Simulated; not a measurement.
# TiAl (0 0 1) on tetragonal HfO2 (0 0 1), one O vacancy in the substrate about 2 Å from each interface (film strained to the substrate, started from cuts of the bulks and a machine-learned relaxation; slabs Hf30O58 and Al24Ti16, which can lie off the formulas)

A periodic stack without vacuum, TiAl (0 0 1) on tetragonal HfO2 (0 0 1), one O vacancy in the substrate about 2 Å from each interface (film strained to the substrate, started from cuts of the bulks and a machine-learned relaxation; slabs Hf30O58 and Al24Ti16, which can lie off the formulas): substrate slab Hf30O58, film Al24Ti16, surface cells [[-2, 1], [-1, -2]] and [[-2, 2], [-2, -2]], film strained by +0.9 and +0.9 %, outermost planes O/O and Al/Al as cut, which need not be the usual terminations and can put a slab off its formula.

The start was prepared with a machine-learned potential, and the result is one local minimum, with the in-plane cell held and forces under 0.04 eV/Å; the film can end far from its bulk form.

Level of theory: PBE (plane waves to 420 eV, PAW). No spin–orbit coupling; the runs are not spin-polarised; PBE gaps are too small against experiment. Its k-point mesh 3×3×1, Fermi–Dirac width 0.05 eV.

| Item | Result |
|---|---|
| interface area | 65.0 Å² |
| period | 26.60 Å |
| heights between the nearest atoms of the two slabs at the two interfaces | 1.65 and 1.69 Å |
| Al–Hf contacts across the interfaces within 1.22 times the sum of covalent radii | 25, mean 3.26 Å |
| Al–O contacts across the interfaces within 1.22 times the sum of covalent radii | 10, mean 1.88 Å |

```
CELL_PARAMETERS angstrom
      8.05961     0.00001     0.00021
     -0.00001     8.05951    -0.04009
     -1.61144    -0.94452    26.60696
ATOMIC_POSITIONS crystal
  Hf 0.51741 0.52588 0.07554
  Hf 0.69562 0.12960 0.06134
  Hf 0.09760 0.33857 0.06381
  Hf 0.30428 0.93846 0.05985
  Hf 0.90162 0.72606 0.07839
  Hf 0.64934 0.79931 0.17154
  Hf 0.83899 0.39582 0.16593
  Hf 0.24176 0.60328 0.16664
  Hf 0.44248 0.19990 0.16649
  Hf 0.05903 0.00755 0.16538
  O  0.44666 0.71444 0.03240
  O  0.67027 0.37305 0.03370
  O  0.99009 0.55037 0.03023
  O  0.10979 0.09948 0.03242
  O  0.78468 0.89813 0.03406
  O  0.44291 0.70087 0.13395
  O  0.61277 0.33009 0.12820
  O  0.01066 0.53179 0.12967
  O  0.22846 0.12643 0.12599
  O  0.83814 0.90558 0.13489
  O  0.74788 0.60047 0.20615
  O  0.95170 0.20419 0.20323
  O  0.35151 0.40971 0.20302
  O  0.54687 0.00999 0.20412
  O  0.14933 0.81177 0.20452
  O  0.90501 0.22986 0.10158
  O  0.29962 0.43581 0.10204
  O  0.51629 0.02905 0.10030
  O  0.13274 0.82116 0.10257
  Hf 0.55206 0.50496 0.26559
  Hf 0.74642 0.10692 0.26760
  Hf 0.14922 0.30748 0.26558
  Hf 0.34672 0.90848 0.26747
  Hf 0.94806 0.70246 0.26675
  Hf 0.66034 0.83358 0.36752
  Hf 0.86270 0.43405 0.36588
  Hf 0.25802 0.64057 0.36646
  Hf 0.46028 0.23774 0.36473
  Hf 0.06041 0.03653 0.36521
  O  0.45119 0.71044 0.23115
  O  0.65346 0.30620 0.22723
  O  0.05345 0.50838 0.22749
  O  0.25233 0.10985 0.22653
  O  0.83972 0.90158 0.23261
  O  0.45415 0.73404 0.32949
  O  0.66046 0.32651 0.32705
  O  0.05788 0.52675 0.32717
  O  0.25516 0.12827 0.32680
  O  0.85184 0.93367 0.33032
  O  0.78358 0.64328 0.40538
  O  0.99138 0.24956 0.40395
  O  0.39910 0.45880 0.39977
  O  0.58167 0.04769 0.40438
  O  0.19708 0.86043 0.40204
  O  0.75299 0.62173 0.30600
  O  0.95441 0.22130 0.30373
  O  0.35661 0.41668 0.30234
  O  0.54950 0.02575 0.30482
  O  0.14858 0.82223 0.30428
  Hf 0.58050 0.54496 0.46302
  Hf 0.77402 0.13894 0.46515
  Hf 0.17006 0.34744 0.46690
  Hf 0.38271 0.95845 0.46421
  Hf 0.97160 0.74228 0.46872
  Hf 0.69627 0.86090 0.56653
  Hf 0.89522 0.44064 0.56240
  Hf 0.30366 0.66918 0.55318
  Hf 0.49486 0.27381 0.56695
  Hf 0.09855 0.05650 0.56563
  O  0.49535 0.75710 0.43099
  O  0.69442 0.34467 0.42698
  O  0.09357 0.55642 0.42672
  O  0.29873 0.16790 0.42770
  O  0.89038 0.94711 0.42860
  O  0.68095 0.34749 0.52510
  O  0.08172 0.55451 0.52330
  O  0.28934 0.16466 0.52579
  O  0.90325 0.94079 0.52866
  O  0.85319 0.65304 0.60081
  O  0.08519 0.30387 0.59707
  O  0.40742 0.49959 0.59922
  O  0.51378 0.04429 0.59745
  O  0.19788 0.84392 0.59889
  O  0.77340 0.65759 0.50522
  O  0.97955 0.24499 0.50394
  O  0.38066 0.46972 0.50035
  O  0.60007 0.02953 0.50538
  O  0.19692 0.84888 0.50056
  Al 0.91246 0.59707 0.66871
  Al 0.43700 0.56630 0.66728
  Al 0.69835 0.32614 0.66481
  Al 0.90694 0.05557 0.66295
  Al 0.16062 0.32165 0.66403
  Al 0.44927 0.07295 0.66412
  Al 0.67227 0.82368 0.67463
  Al 0.17993 0.82992 0.66744
  Ti 0.94025 0.33640 0.74045
  Ti 0.44558 0.32975 0.73696
  Ti 0.69523 0.08779 0.74270
  Ti 0.94289 0.83519 0.74369
  Ti 0.18857 0.08688 0.73621
  Ti 0.43769 0.83915 0.74066
  Ti 0.69084 0.58122 0.74218
  Ti 0.19043 0.58165 0.73534
  Al 0.95558 0.59271 0.81602
  Al 0.45574 0.59215 0.81437
  Al 0.70689 0.34538 0.81659
  Al 0.95623 0.09706 0.81554
  Al 0.20713 0.34549 0.81361
  Al 0.45844 0.09752 0.81468
  Al 0.70624 0.84480 0.81583
  Al 0.20618 0.84348 0.81463
  Ti 0.97505 0.35102 0.89224
  Ti 0.47047 0.35592 0.89012
  Ti 0.72174 0.10849 0.89555
  Ti 0.96594 0.85845 0.88999
  Ti 0.22277 0.10708 0.88622
  Ti 0.47377 0.85498 0.88696
  Ti 0.72028 0.60317 0.89585
  Ti 0.22176 0.60022 0.88814
  Al 0.99623 0.60476 0.96287
  Al 0.46904 0.63756 0.96353
  Al 0.72082 0.36553 0.96681
  Al 0.00942 0.11343 0.96618
  Al 0.25236 0.36501 0.96337
  Al 0.46827 0.09899 0.96647
  Al 0.74086 0.86872 0.96458
  Al 0.22941 0.86222 0.95431
```
